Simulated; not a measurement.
3 layers of MgI2, started at parallel, no shift (MgI2 octahedral (1T); facing atoms over hollows or bridges)

Values marked by level come from PBE+D3(BJ) (plane waves to 420 eV, PAW); PBE+D3(BJ) with spin-orbit coupling (plane waves to 420 eV, PAW). Geometries and values that name no level are of the first. Values not marked SOC have no spin–orbit coupling; PBE gaps are too small against experiment. Its k-point mesh 9×9×1, Fermi–Dirac width 0.01 eV. A dipole correction is on.

```
Quantity                                                                                                       Value
---------------------------------------------------------------------  ---------------------------------------------
gap between facing atomic planes                                                                        3.48, 3.48 Å
step of the vacuum level across the stack (top less bottom)                                                  0.00 eV
PBE gap over the mesh and listed points off it                         3.59 eV, indirect (lowest direct gap 3.90 eV)
valence and conduction edges under the vacuum level of the lower face                               6.34 and 2.74 eV
PBE+SOC gap at the same geometry                                                                             3.24 eV
```

```xyz
9
Lattice="4.1333 0.0000 0.0000 -2.0667 3.5795 0.0000 0.0000 0.0000 34.4000" Properties=species:S:1:pos:R:3 pbc="T T T"
I      2.0667     1.1932     8.6868
Mg     0.0000     0.0000    10.3673
I      0.0000     2.3864    12.0430
I      2.0667     1.1932    15.5254
Mg     0.0000     0.0000    17.2000
I      0.0000     2.3864    18.8747
I      2.0667     1.1932    22.3570
Mg     0.0000     0.0000    24.0327
I      0.0000     2.3864    25.7132
```
